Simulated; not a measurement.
## Be2C, response to strain

Start from Be$_{2}$C (space group Fm-3m, No. 225).

```yaml
crystal:
  lattice:
    - [0.00000, 2.16425, 2.16425]
    - [2.16425, 0.00000, 2.16425]
    - [2.16425, 2.16425, 0.00000]
  atoms:
    - { symbol: Be, position: [0.25000, 0.25000, 0.25000] }
    - { symbol: Be, position: [0.75000, 0.75000, 0.75000] }
    - { symbol: C, position: [0.00000, 0.00000, 0.00000] }
```

Cartesian axes are those of the cell as printed.

Strains are applied to the cell and any free atomic positions relax.

Calculations: PBE (PAW, no spin-orbit coupling).

Notes on the quantities. energy relative to the base: free energy F.

```csv
uniaxial strain ε_zz (%),energy relative to the base (meV/atom)
0,0.0
0.5,0.3
1,?
1.5,2.7
2,4.7
2.5,7.3
3,10.4
```

Question: Fit ΔE = Aε² + Bε³ (ε in %) to the rows shown and predict the withheld row.

Answer: Least squares on the printed values gives A = 1.23 and B = -0.024 meV/atom (largest residual 0.0 meV/atom); this predicts 1.2 meV/atom, and the run gives 1.2 meV/atom, in agreement.

Whether these cells are dynamically stable was not tested.
